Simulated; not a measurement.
```
CELL_PARAMETERS angstrom
     33.66085     0.00000     0.16529
     16.83043    14.57558    -1.52894
      0.00000     0.00000     2.97523
ATOMIC_POSITIONS crystal
  Li 0.04698 0.16783 0.07298
  Li 0.12672 0.17248 0.46015
  Li 0.00529 0.00063 0.02208
  Li 0.09037 0.99967 0.35114
  Li 0.17299 0.00010 0.69531
  Li 0.96484 0.16468 0.73580
  Li 0.28996 0.16874 0.27220
  Li 0.36696 0.17517 0.71094
  Li 0.25308 0.99976 0.11201
  Li 0.33355 0.00054 0.49172
  Li 0.41399 0.00159 0.87373
  Li 0.20930 0.16796 0.89743
  Li 0.12022 0.51173 0.86263
  Li 0.20565 0.51057 0.08737
  Li 0.08059 0.34241 0.13049
  Li 0.16543 0.33604 0.66715
  Li 0.24291 0.34419 0.20905
  Li 0.03548 0.51044 0.64644
  Li 0.53681 0.16556 0.43271
  Li 0.62337 0.16087 0.74418
  Li 0.49236 0.00513 0.28047
  Li 0.57576 0.00129 0.65518
  Li 0.66124 0.99809 0.97573
  Li 0.45017 0.17283 0.09048
  Li 0.37877 0.49743 0.69836
  Li 0.46527 0.49047 0.01837
  Li 0.32639 0.34287 0.56717
  Li 0.41290 0.33591 0.88716
  Li 0.49981 0.32807 0.20269
  Li 0.29186 0.50526 0.38283
  Li 0.21591 0.83204 0.93035
  Li 0.29931 0.82820 0.30505
  Li 0.16830 0.67246 0.84135
  Li 0.25486 0.66777 0.15281
  Li 0.34149 0.66050 0.49505
  Li 0.13043 0.83524 0.60980
  Li 0.79582 0.15900 0.24177
  Li 0.88042 0.16282 0.45547
  Li 0.74741 0.99602 0.28827
  Li 0.83380 0.99652 0.53848
  Li 0.91968 0.99951 0.75664
  Li 0.70971 0.15877 0.02270
  Li 0.62624 0.49730 0.91838
  Li 0.71108 0.49092 0.45505
  Li 0.58601 0.32277 0.49818
  Li 0.67144 0.32160 0.72286
  Li 0.75618 0.32289 0.93910
  Li 0.54876 0.48914 0.37647
  Li 0.45812 0.83279 0.09382
  Li 0.53859 0.83357 0.47353
  Li 0.42470 0.65816 0.87458
  Li 0.50171 0.66459 0.31332
  Li 0.58237 0.66537 0.68809
  Li 0.37768 0.83175 0.71181
  Li 0.87131 0.50144 0.13481
  Li 0.95187 0.50691 0.43927
  Li 0.83980 0.32642 0.14618
  Li 0.92036 0.33190 0.45060
  Li 0.99939 0.33899 0.77993
  Li 0.79228 0.49434 0.80552
  Li 0.70130 0.83366 0.23439
  Li 0.78637 0.83271 0.56337
  Li 0.66494 0.66085 0.12538
  Li 0.74469 0.66550 0.51250
  Li 0.82683 0.66866 0.84964
  Li 0.61868 0.83323 0.89023
  Li 0.95786 0.83681 0.04706
  Li 0.04426 0.83732 0.29722
  Li 0.91125 0.67051 0.13004
  Li 0.99585 0.67433 0.34377
  Li 0.08196 0.67457 0.56283
  Li 0.87199 0.83382 0.82889
```

Relaxed with PBE.

**Question.** Which line defects does this cell hold, and where do they run?

**Answer.** Li (bcc), 1/2<111> screw dipole: two lines along the third cell vector, Burgers vector (0.00, 0.00, 2.98) Å and its opposite, glide plane {110}, near (x, y) = (29, 6) Å and (11, 6) Å.
